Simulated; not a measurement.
## MgS (model structure, started from the PtS type, P4₂/mmc, No. 131, 4 atoms in the cell): properties by level of theory

| level (code) | lattice parameter a (Å) | c axis length (Å) | formation enthalpy (eV/atom) |
|---|---|---|---|
| PBE | 3.719 | 6.791 | -1.054 |
| PBEsol | 3.679 | 6.752 | -1.049 |
| PBE-D3(BJ) | [?] | 6.749 | -1.076 |

Problem. Complete the blanks.

Solution. 
- PBE-D3(BJ), lattice parameter a (Å): 3.654

The program's density-functional and Hartree–Fock values are scalar-relativistic unless marked +SOC, with PAW data made under PBE.

Static lattice: no zero-point or thermal effects.

A model structure was made by putting elements into a prototype or built by hand; it is no filed structure, need not be a known phase, and can be a saddle point held by its symmetry.
